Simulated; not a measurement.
**Cr2C, response to strain**

Take Cr2C (space group P-3m1, No. 164; a = 2.797 Å, c = 4.218 Å; not spin-polarised; a cell from a computed database, its experimental status unchecked; relaxed with 0.1 eV smearing) as the base. Axes: x lies along a and z along c of the hexagonal cell.

Strains are applied to the cell and any free atomic positions relax; under biaxial strain the out-of-plane vector relaxes too; under stress the whole cell relaxes.

Calculations: PBEsol (PAW; 420 eV plane waves; no spin-orbit coupling).

Notes on the quantities. pressure: mean of the normal stresses, compression positive.

| case | volume per atom | pressure |
|---|---|---|
| base | 9.53 Å³ | 0.0 GPa |
| biaxial strain −1.09 %, plane normal [001], relaxed out of plane | 9.39 Å³ | 4.0 GPa |
| biaxial strain +1.00 %, plane normal [001], relaxed out of plane | 9.66 Å³ | -3.4 GPa |
| biaxial strain +1.52 %, plane normal [001], relaxed out of plane | 9.73 Å³ | -5.1 GPa |
| biaxial strain +4.27 %, plane normal [001], relaxed out of plane | 10.09 Å³ | -13.1 GPa |
| tensor shear ε_xy = −3.06 % | 9.52 Å³ | [?] |
| uniaxial stress, 3 GPa compression along z | 9.50 Å³ | – |

### Question
Some entries are withheld; estimate them.

### Answer

- tensor shear ε_xy = −3.06 %, pressure: 0.7 GPa

Stability under load was not tested beyond the relaxation. Starting moments died away, wholly or in part, for the base; another magnetic solution may exist. All final runs are without spin polarisation.
